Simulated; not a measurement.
A periodic model of amorphous Si$_{64}$: The frame is taken from the quench, at a set temperature of 300 K (mean kinetic temperature of the stretch 318 K), run with the CHGNet potential and a short-range wall. The volume is set by the preparation, not predicted. It is a model cell: composition and starting density were chosen by hand, and all elements were melted together. Levels lie close to the Fermi energy in this frame, and no moments were tried. The stretch lasted under a few ps.

```yaml
crystal:
  lattice:
    - [10.93291, 0.00000, 0.00000]
    - [0.00000, 10.93291, 0.00000]
    - [0.00000, 0.00000, 10.93291]
  atoms:
    - { symbol: Si, position: [0.09983, 0.31164, 0.73189] }
    - { symbol: Si, position: [0.23390, 0.14260, 0.45032] }
    - { symbol: Si, position: [0.70437, 0.72710, 0.48685] }
    - { symbol: Si, position: [0.00903, 0.75524, 0.04152] }
    - { symbol: Si, position: [0.81801, 0.52931, 0.78260] }
    - { symbol: Si, position: [0.06255, 0.07052, 0.87711] }
    - { symbol: Si, position: [0.56808, 0.76227, 0.84866] }
    - { symbol: Si, position: [0.65390, 0.41048, 0.87766] }
    - { symbol: Si, position: [0.45248, 0.34204, 0.01791] }
    - { symbol: Si, position: [0.44516, 0.65269, 0.69788] }
    - { symbol: Si, position: [0.15545, 0.69403, 0.18626] }
    - { symbol: Si, position: [0.85270, 0.65401, 0.36196] }
    - { symbol: Si, position: [0.94383, 0.31349, 0.47972] }
    - { symbol: Si, position: [0.16692, 0.49149, 0.84792] }
    - { symbol: Si, position: [0.98467, 0.98001, 0.05674] }
    - { symbol: Si, position: [0.65091, 0.92216, 0.53025] }
    - { symbol: Si, position: [0.45806, 0.37118, 0.47547] }
    - { symbol: Si, position: [0.30695, 0.84828, 0.23940] }
    - { symbol: Si, position: [0.05303, 0.36716, 0.13223] }
    - { symbol: Si, position: [0.79523, 0.46116, 0.44330] }
    - { symbol: Si, position: [0.76862, 0.06108, 0.08389] }
    - { symbol: Si, position: [0.39309, 0.76353, 0.52090] }
    - { symbol: Si, position: [0.99452, 0.26479, 0.93642] }
    - { symbol: Si, position: [0.28763, 0.95255, 0.93983] }
    - { symbol: Si, position: [0.22875, 0.64707, 0.71124] }
    - { symbol: Si, position: [0.74986, 0.21637, 0.92194] }
    - { symbol: Si, position: [0.21626, 0.49476, 0.19334] }
    - { symbol: Si, position: [0.25794, 0.00797, 0.60321] }
    - { symbol: Si, position: [0.15670, 0.33265, 0.52389] }
    - { symbol: Si, position: [0.27350, 0.04178, 0.14166] }
    - { symbol: Si, position: [0.56216, 0.00573, 0.11230] }
    - { symbol: Si, position: [0.71012, 0.54736, 0.60594] }
    - { symbol: Si, position: [0.90304, 0.49927, 0.08199] }
    - { symbol: Si, position: [0.08543, 0.05316, 0.22620] }
    - { symbol: Si, position: [0.59671, 0.46213, 0.12524] }
    - { symbol: Si, position: [0.98795, 0.23114, 0.29189] }
    - { symbol: Si, position: [0.83353, 0.68554, 0.15205] }
    - { symbol: Si, position: [0.00255, 0.93992, 0.39318] }
    - { symbol: Si, position: [0.43624, 0.17597, 0.17468] }
    - { symbol: Si, position: [0.75964, 0.34959, 0.08059] }
    - { symbol: Si, position: [0.84851, 0.15364, 0.60367] }
    - { symbol: Si, position: [0.19931, 0.66826, 0.49997] }
    - { symbol: Si, position: [0.31898, 0.50388, 0.99851] }
    - { symbol: Si, position: [0.98654, 0.59803, 0.90798] }
    - { symbol: Si, position: [0.44038, 0.97927, 0.50474] }
    - { symbol: Si, position: [0.87168, 0.30889, 0.76061] }
    - { symbol: Si, position: [0.50341, 0.78630, 0.17927] }
    - { symbol: Si, position: [0.51701, 0.44878, 0.66869] }
    - { symbol: Si, position: [0.59428, 0.46475, 0.34398] }
    - { symbol: Si, position: [0.78932, 0.17985, 0.26753] }
    - { symbol: Si, position: [0.79977, 0.03563, 0.42164] }
    - { symbol: Si, position: [0.49859, 0.95591, 0.91585] }
    - { symbol: Si, position: [0.04103, 0.73165, 0.37755] }
    - { symbol: Si, position: [0.30389, 0.75324, 0.02919] }
    - { symbol: Si, position: [0.43357, 0.27142, 0.80801] }
    - { symbol: Si, position: [0.25630, 0.13302, 0.77435] }
    - { symbol: Si, position: [0.61117, 0.11187, 0.81175] }
    - { symbol: Si, position: [0.43779, 0.17879, 0.40163] }
    - { symbol: Si, position: [0.92261, 0.00396, 0.72781] }
    - { symbol: Si, position: [0.06197, 0.90138, 0.59730] }
    - { symbol: Si, position: [0.63546, 0.66888, 0.04962] }
    - { symbol: Si, position: [0.71240, 0.92348, 0.73759] }
    - { symbol: Si, position: [0.51773, 0.67692, 0.35941] }
    - { symbol: Si, position: [0.26383, 0.48241, 0.41971] }
```

The numbers are results of PBE, scalar-relativistic without spin-orbit coupling (plane waves to 420 eV, PAW), not measurements. Sampling: one k-point at (1/4, 1/4, 1/4); Fermi-Dirac width 0.05 eV; no spin polarisation. One k-point is coarse where levels lie close to the Fermi energy, as here: forces can move by some tenths of an eV/Å on a denser mesh.

Question: What static pressure (without the ions' kinetic part) does the frame have on this sampling and cutoff?

Answer: 1.12 GPa

Question: What forces act on the atoms?

Answer: 
| atom | Fx | Fy | Fz |
|---|---|---|---|
| Si1 | 0.56 | -0.01 | 0.58 |
| Si2 | -0.89 | 1.00 | -0.59 |
| Si3 | -1.24 | -0.44 | -0.21 |
| Si4 | -0.56 | 1.67 | 0.77 |
| Si5 | 0.48 | -0.71 | 0.90 |
| Si6 | 0.15 | -0.18 | 0.28 |
| Si7 | 1.07 | 0.23 | 0.00 |
| Si8 | 0.04 | 0.97 | -0.29 |
| Si9 | 0.22 | -0.27 | -0.16 |
| Si10 | -0.22 | 0.11 | 0.57 |
| Si11 | -0.65 | 0.81 | 0.63 |
| Si12 | -0.53 | -0.79 | -0.10 |
| Si13 | 0.78 | -0.46 | 0.53 |
| Si14 | -0.59 | -0.01 | -0.61 |
| Si15 | -1.10 | -1.07 | -0.64 |
| Si16 | -0.10 | 0.60 | 0.40 |
| Si17 | -0.47 | 1.39 | -0.21 |
| Si18 | -0.18 | 0.22 | 0.47 |
| Si19 | 0.27 | -0.76 | 0.69 |
| Si20 | 0.18 | -0.25 | -1.71 |
| Si21 | 1.19 | -0.20 | 0.36 |
| Si22 | 0.33 | -0.21 | -1.48 |
| Si23 | 0.25 | 0.36 | 0.92 |
| Si24 | -0.73 | 0.57 | 0.13 |
| Si25 | -0.20 | 0.22 | 0.34 |
| Si26 | 1.09 | -0.76 | 0.27 |
| Si27 | 0.62 | -0.81 | 0.24 |
| Si28 | -0.80 | -0.40 | 1.12 |
| Si29 | -0.79 | -0.27 | -0.25 |
| Si30 | 0.59 | -0.51 | -0.50 |
| Si31 | 0.01 | -0.98 | 0.41 |
| Si32 | -0.93 | 0.62 | 0.78 |
| Si33 | 0.02 | 0.32 | -0.38 |
| Si34 | -0.35 | 0.14 | 1.36 |
| Si35 | -1.01 | 0.81 | -0.11 |
| Si36 | 0.72 | 0.62 | -1.28 |
| Si37 | -0.33 | 0.20 | -0.37 |
| Si38 | -0.22 | 0.21 | 0.09 |
| Si39 | 0.20 | -0.19 | 0.33 |
| Si40 | 0.44 | -0.59 | 1.14 |
| Si41 | -0.06 | 0.93 | -0.72 |
| Si42 | 0.48 | 0.04 | 0.82 |
| Si43 | -0.49 | 1.00 | 0.70 |
| Si44 | -0.28 | -1.10 | -1.03 |
| Si45 | 1.06 | -0.26 | -0.30 |
| Si46 | -0.01 | 1.05 | -0.38 |
| Si47 | 0.46 | 0.74 | -0.45 |
| Si48 | 0.40 | -0.23 | 0.57 |
| Si49 | 0.25 | 0.59 | -0.15 |
| Si50 | -1.06 | 0.36 | -1.62 |
| Si51 | -0.15 | -0.38 | 0.42 |
| Si52 | -0.05 | 0.05 | -0.30 |
| Si53 | 0.69 | 0.49 | -0.63 |
| Si54 | 0.70 | -0.71 | -0.24 |
| Si55 | 0.94 | -0.49 | -0.27 |
| Si56 | -0.77 | 0.33 | 0.32 |
| Si57 | -1.47 | -0.54 | -0.93 |
| Si58 | -0.03 | -1.32 | -1.10 |
| Si59 | 0.32 | -0.78 | 0.23 |
| Si60 | 0.65 | 0.03 | 0.06 |
| Si61 | -0.47 | -0.05 | -0.14 |
| Si62 | -0.11 | 0.15 | 0.40 |
| Si63 | 0.92 | -0.48 | 1.09 |
| Si64 | 0.73 | -0.63 | -0.75 |
(forces in eV/Å)
